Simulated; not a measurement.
A computed series for BeSe: response to strain

Take BeSe in the zinc blende structure (space group F-43m, No. 216; a = 5.178 Å) as the base. Axes: x, y, z lie along the cube axes.

Strains are applied to the cell and any free atomic positions relax.

Computed with Kohn–Sham DFT with the PBE functional, run with PAW and 420 eV plane waves, no spin-orbit coupling.

Candidates:
(a) uniaxial strain ε_zz = −2.00 %
(b) uniaxial strain ε_zz = +1.50 %
(c) uniaxial strain ε_zz = −3.00 %
(d) uniaxial strain ε_zz = +1.00 %
(e) uniaxial strain ε_zz = −0.50 %

Base values:

The smallest direct gap is 4.22 eV.

Task: Order them by smallest direct gap, lowest first.

Result: (b) uniaxial strain ε_zz = +1.50 % (4.09 eV), (d) uniaxial strain ε_zz = +1.00 % (4.13 eV), (e) uniaxial strain ε_zz = −0.50 % (4.24 eV), (a) uniaxial strain ε_zz = −2.00 % (4.30 eV), (c) uniaxial strain ε_zz = −3.00 % (4.34 eV)

No phonon test of stability was made.
